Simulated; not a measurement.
The structure below was relaxed with Kohn–Sham DFT with the r2SCAN functional, run with PAW and 500 eV plane waves, no SOC.

```xyz
8
Lattice="3.2899 0.0000 0.0000 0.0000 3.2899 0.0000 0.0000 0.0000 9.2753" Properties=species:S:1:pos:R:3 pbc="T T T"
C      0.0000     0.0000     0.0000
C      1.6450     1.6450     7.0260
Si     0.0000     0.0000     4.6377
C      1.6450     1.6450     2.2493
Ta     0.0000     0.0000     7.1628
Ta     1.6450     1.6450     4.6377
Ta     0.0000     0.0000     2.1125
Ta     1.6450     1.6450     0.0000
```

Task: Find the space group and the Wyckoff positions.

Result: Space group P4/mmm (No. 123); a = b = 3.290 Å, c = 9.275 Å, α = β = γ = 90.00°

```
atom  site  symmetry       x       y       z
----  ----  --------  ------  ------  ------
C       1a     4/mmm  0.0000  0.0000  0.0000
C       2h       4mm  0.5000  0.5000  0.2425
Si      1b     4/mmm  0.0000  0.0000  0.5000
Ta      2g       4mm  0.0000  0.0000  0.2278
Ta      1d     4/mmm  0.5000  0.5000  0.5000
Ta      1c     4/mmm  0.5000  0.5000  0.0000
```

Task: Describe the coordination.

Result: The crystal has 8 atoms in its conventional cell. Lattice parameters: a = 3.290 Å, b = 3.290 Å, c = 9.275 Å, α = 90.00°, β = 90.00°, γ = 90.00°. C1 is coordinated by 2 Ta at 2.112 Å and 4 Ta at 2.326 Å (octahedral). C2 has 6 Ta at 2.249–2.388 Å (octahedral). Si has 4 Ta at 2.326 Å and 2 Ta at 2.525 Å (octahedral). Ta1 has 1 C at 2.112 Å and 4 C at 2.330 Å and 1 Si at 2.525 Å and 4 Ta at 3.142 Å. Ta2 is surrounded by 4 Si at 2.326 Å and 2 C at 2.388 Å (octahedral). Ta3 is surrounded by 6 C at 2.249–2.326 Å and 12 Ta at 3.142–3.290 Å. (Neighbours: up to the widest gap in distance over summed covalent radii, below 1.35, at either atom; cation-cation and far metal-metal contacts left out.)

These are small ordered cells, not random alloys; other orderings at the same x differ. Whether these cells are dynamically stable was not tested. All final runs are without spin polarisation. The cell was made from TaC by this change: x(Si) = 0.25, 8 atoms, P4/mmm.
